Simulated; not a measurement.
Reference: Cu (Fm-3m), PBEsol, rigid bands (plane waves, PAW, scalar-relativistic); axes and stresses refer to this cell.

```xyz
1
Lattice="0.0000 1.7822 1.7822 1.7822 0.0000 1.7822 1.7822 1.7822 0.0000" Properties=species:S:1:pos:R:3 pbc="T T T"
Cu     0.0000     0.0000     0.0000
```

The root-mean-square Fermi velocity is 10.9 ×10⁵ m/s. The resistivity times mean free path is 6.5 ×10⁻¹⁶ Ω·m² and the density of states at the Fermi level per atom comes out as 0.30 states/eV.

Q: Change: biaxial stress xx = yy = 1 GPa (compression positive). What happens to root-mean-square Fermi velocity, resistivity times mean free path, density of states at the Fermi level per atom?

A: root-mean-square Fermi velocity moves little, to 10.9 ×10⁵ m/s; resistivity times mean free path moves little, to 6.5 ×10⁻¹⁶ Ω·m²; density of states at the Fermi level per atom moves little, to 0.30 states/eV.

Q: Change: uniaxial stress along [110] of -1 GPa (compression positive). What happens to root-mean-square Fermi velocity, resistivity times mean free path, density of states at the Fermi level per atom?

A: root-mean-square Fermi velocity moves little, to 10.9 ×10⁵ m/s; resistivity times mean free path moves little, to 6.5 ×10⁻¹⁶ Ω·m²; density of states at the Fermi level per atom moves little, to 0.30 states/eV.

Q: Change: uniaxial stress along [110] of -2 GPa (compression positive). What happens to root-mean-square Fermi velocity, resistivity times mean free path, density of states at the Fermi level per atom?

A: root-mean-square Fermi velocity moves little, to 10.9 ×10⁵ m/s; resistivity times mean free path moves little, to 6.5 ×10⁻¹⁶ Ω·m²; density of states at the Fermi level per atom moves little, to 0.30 states/eV.

Metals at this level; values at 300 K, both spins, means over directions. As a rough test of the mesh, the Fermi surface's area from every second k point differs by up to 3 %. The product of resistivity and mean free path takes one path for all states. Spin-orbit coupling is left out unless a row names it. Stresses and pressures are the targets of the relaxation.  The structure type is held under load, also where the real crystal would transform.
